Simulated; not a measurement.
Cell of (GaSb)6/(InP)6 zinc blende (001) superlattice on InP, relaxed at this level with a, b, angles of the cell held:

```
CELL_PARAMETERS angstrom
      4.21475     0.00000     0.00000
      0.00000     4.21475     0.00000
      0.00000     0.00000    37.17364
ATOMIC_POSITIONS crystal
  Ga 0.00000 0.00000 0.99632
  Sb 0.50000 0.00000 0.03956
  Ga 0.50000 0.50000 0.08251
  Sb 0.00000 0.50000 0.12572
  Ga 0.00000 0.00000 0.16886
  Sb 0.50000 0.00000 0.21203
  Ga 0.50000 0.50000 0.25523
  Sb 0.00000 0.50000 0.29838
  Ga 0.00000 0.00000 0.34162
  Sb 0.50000 0.00000 0.38476
  Ga 0.50000 0.50000 0.42810
  Sb 0.00000 0.50000 0.47077
  In 0.00000 0.00000 0.52042
  P  0.50000 0.00000 0.56045
  In 0.50000 0.50000 0.60080
  P  0.00000 0.50000 0.64079
  In 0.00000 0.00000 0.68099
  P  0.50000 0.00000 0.72099
  In 0.50000 0.50000 0.76113
  P  0.00000 0.50000 0.80117
  In 0.00000 0.00000 0.84128
  P  0.50000 0.00000 0.88137
  In 0.50000 0.50000 0.92144
  P  0.00000 0.50000 0.96196
```

Computed with PBE (plane waves to 420 eV, PAW). Scalar-relativistic, without spin–orbit coupling. Its k-point mesh 7×7×1, Fermi–Dirac width 0.01 eV.

Task: Give the plane-averaged electrostatic potential energy of an electron along the normal (the smooth PAW potential), about its mean over the cell.

Result: 
```
z (Å) | V (eV)
    0.000 | ########################## 1.09
    0.297 | ############################ 1.28
    0.595 | ########################## 1.13
    0.892 | ##################### 0.49
    1.190 | ############### -0.24
    1.487 | ############# -0.47
    1.933 | ################## 0.14
    2.230 | ######################## 0.88
    2.528 | ########################### 1.23
    2.825 | ########################## 1.13
    3.123 | ########################## 1.07
    3.420 | ########################### 1.21
    3.717 | ########################### 1.19
    4.015 | ####################### 0.68
    4.312 | ################ -0.11
    4.610 | ############# -0.49
    4.907 | ############## -0.34
    5.353 | ####################### 0.72
    5.650 | ########################### 1.19
    5.948 | ########################### 1.17
    6.245 | ########################## 1.04
    6.543 | ########################## 1.13
    6.840 | ########################### 1.23
    7.137 | ######################## 0.86
    7.435 | ################# 0.07
    7.732 | ############# -0.45
    8.030 | ############# -0.46
    8.327 | ################# 0.06
    8.773 | ########################## 1.09
    9.070 | ########################### 1.22
    9.368 | ########################## 1.05
    9.665 | ########################## 1.07
    9.963 | ########################### 1.23
   10.260 | ######################### 1.00
   10.557 | ################### 0.30
   10.855 | ############## -0.36
   11.152 | ############ -0.52
   11.449 | ################ -0.15
   11.896 | ######################### 0.97
   12.193 | ########################### 1.24
   12.490 | ########################## 1.09
   12.788 | ########################## 1.04
   13.085 | ########################### 1.19
   13.383 | ########################## 1.11
   13.680 | ##################### 0.55
   13.977 | ############### -0.22
   14.275 | ############ -0.53
   14.572 | ############## -0.31
   14.869 | #################### 0.41
   15.316 | ########################### 1.23
   15.613 | ########################### 1.15
   15.910 | ########################## 1.03
   16.208 | ########################## 1.12
   16.505 | ########################### 1.14
   16.802 | ####################### 0.74
   17.100 | ################# 0.02
   17.397 | ############## -0.38
   17.695 | ############### -0.25
   17.992 | ##################### 0.45
   18.289 | ############################## 1.54
   18.736 | ###################### 0.61
   19.033 | ######## -1.07
   19.330 | ## -1.76
   19.628 | ##### -1.32
   19.925 | ################# -0.01
   20.222 | ##################### 0.49
   20.520 | ######## -0.98
   20.817 | # -1.88
   21.115 | ####### -1.12
   21.412 | ##################### 0.49
   21.709 | ################### 0.26
   22.155 | #### -1.55
   22.453 | ### -1.66
   22.750 | ########## -0.75
   23.048 | ##################### 0.50
   23.345 | ################# -0.02
   23.642 | ### -1.56
   23.940 | ## -1.71
   24.237 | ############## -0.32
   24.535 | ####################### 0.67
   24.832 | ############# -0.40
   25.129 | #### -1.51
   25.575 | ###### -1.31
   25.873 | ################ -0.05
   26.170 | ###################### 0.58
   26.468 | ########## -0.81
   26.765 | # -1.83
   27.062 | ####### -1.18
   27.360 | #################### 0.42
   27.657 | #################### 0.33
   27.955 | ######## -1.02
   28.252 | ## -1.68
   28.698 | ########## -0.75
   28.995 | ##################### 0.53
   29.293 | ################## 0.10
   29.590 | #### -1.47
   29.888 | ## -1.71
   30.185 | ############## -0.38
   30.482 | ####################### 0.68
   30.780 | ############## -0.32
   31.077 | #### -1.46
   31.375 | ### -1.62
   31.672 | ########## -0.77
   32.118 | ###################### 0.65
   32.415 | ########### -0.70
   32.713 | # -1.79
   33.010 | ###### -1.23
   33.308 | #################### 0.37
   33.605 | #################### 0.38
   33.902 | ######### -0.96
   34.200 | ## -1.67
   34.497 | ##### -1.34
   34.795 | ################ -0.08
   35.092 | ####################### 0.73
   35.538 | #### -1.45
   35.835 |  -1.96
   36.133 | ######### -0.97
   36.430 | #################### 0.36
   36.728 | ######################### 0.92
   37.025 | ########################## 1.02
```
